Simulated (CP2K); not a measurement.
Several settings converged on the (001) slab of LaSF (cut from a parent of space group no. 129; 6 atoms in the cell)

```xyz
6
Lattice="4.0284 0.0000 0.0000 0.0000 4.0284 0.0000 0.0000 0.0000 18.8319" Properties=species:S:1:pos:R:3 pbc="T T T"
La     0.0000     2.0142     7.8223
La     2.0142     0.0000    11.0096
S      2.0142     0.0000     7.0000
S      0.0000     2.0142    11.8319
F      2.0142     2.0142     9.4159
F      0.0000     0.0000     9.4159
```

Base method: LDA (Pade form), GPW, DZVP-MOLOPT-SR-GTH basis, GTH-PADE potentials (GTH_POTENTIALS) run with CP2K.

Base settings: CUTOFF = 550 Ry; REL_CUTOFF = 40 Ry; SMEAR/METHOD = FERMI_DIRAC; ELECTRONIC_TEMPERATURE = 580.23 K; KPOINTS/SCHEME = MONKHORST-PACK 3 3 1; XC_FUNCTIONAL = PADE; La/BASIS_SET = DZVP-MOLOPT-SR-GTH; La/POTENTIAL = GTH-PADE-q11; S/BASIS_SET = DZVP-MOLOPT-SR-GTH; S/POTENTIAL = GTH-PADE-q6.

Core times come from one kind of shared machine, to one figure; runs under 30 s give none.

**The vacuum**

The mesh stays at the base's, so the ladder's end is converged at best in this setting alone.

Only quantities that move along the ladder and can be compared are tabulated; forces are left out, as grid noise moves with the cell; the gap is left out on so coarse a mesh.

```csv
vacuum between outermost atoms (Å),free energy less the last step's (meV/atom),core time / last (rough)
3.0,-87.69,0.5
4.0,-21.35,0.6
5.0,-5.33,0.4
6.0,-1.25,0.6
7.0,-0.19,0.3
8.0,0.02,0.6
10.0,0.02,0.5
12.0,-0.03,0.7
14.0,0.01,1.0
17.0,0.03,0.7
20.0,0.03,0.4
25.0,0.02,1.0
30.0,0.00,1
```

Smallest vacuum between outermost atoms (Å) that holds the free energy within 1 meV/atom of the last step, with all finer ones: 7.0; the step before is off by 1.2 meV/atom. The core times jump up and down from row to row with the load of the shared machines, so they don't show what added vacuum costs.

**The k-point mesh**

Moved along: GAMMA_CENTERED.

Only quantities that move along the ladder and can be compared are tabulated.

| KPOINTS/SCHEME | free energy less the last step's (meV/atom) | largest difference of a force vector from the last step's (eV/Å) | gap on the mesh (eV) |
|---|---|---|---|
| MONKHORST-PACK 2 2 1 | 34.92 | 0.041 | 1.763 |
| MONKHORST-PACK 3 3 1 | 4.85 | 0.017 | 1.707 |
| MONKHORST-PACK 4 4 1 | 1.35 | 0.005 | 1.575 |
| MONKHORST-PACK 5 5 1 | 0.30 | 0.001 | 1.666 |
| MONKHORST-PACK 6 6 1 | 0.08 | 0.000 | 1.632 |
| MONKHORST-PACK 7 7 1 | 0.02 | 0.000 | 1.618 |
| MONKHORST-PACK 8 8 1 | 0.01 | 0.000 | 1.580 |
| MONKHORST-PACK 10 10 1 | 0.00 | 0.000 | 1.600 |
| MONKHORST-PACK 11 11 1 | 0.00 | 0.000 | 1.595 |
| MONKHORST-PACK 13 13 1 | 0.00 | 0.000 | 1.595 |
| MONKHORST-PACK 15 15 1 | 0.00 | 0.000 | 1.587 |

Coarsest KPOINTS/SCHEME that holds the forces within 0.02 eV/Å of the last step, with all finer ones: MONKHORST-PACK 3 3 1; the step before is off by 0.041 eV/Å.

Coarsest KPOINTS/SCHEME that holds the free energy within 0.5 meV/atom of the last step, with all finer ones: MONKHORST-PACK 5 5 1; the step before is off by 1.3 meV/atom.

The gap on the mesh jumps up and down from mesh to mesh; it is no smooth measure of convergence.

**The cutoff of the density grid**

The mesh stays at the base's, so the ladder's end is converged at best in this setting alone.

Only quantities that move along the ladder and can be compared are tabulated; the gap is left out on so coarse a mesh.

```csv
CUTOFF,free energy less the last step's (meV/atom),core time / last (rough)
280 Ry,0.76,–
330 Ry,-0.82,–
380 Ry,-0.28,–
470 Ry,-1.14,0.4
550 Ry,-0.62,0.8
660 Ry,-0.39,0.6
820 Ry,-0.17,0.9
1100 Ry,0.00,1
```

State of the free energy at the end of the ladder: still drifting one way, by 0.39 meV/atom over the last two steps, so the last step is no safe reference.

On the base run: the starting cell comes from a database of computed structures (which also holds hypothetical and non-ambient phases and stackings), without a prior relaxation at this level. The slab is cut from that crystal, and its faces are unrelaxed. Its lattice was rescaled by up to half a per cent. Spin polarisation is off, though cut faces can carry moments; a gap of a slab can lie between surface states. Values carry the incompleteness of an atom-centred basis. Another mesh or the band path of this cell gives a smaller gap, so this value is not converged in the mesh.

Left out of this page: 1 run of the series outside the window shown, repeating another row's setting, or not comparable.
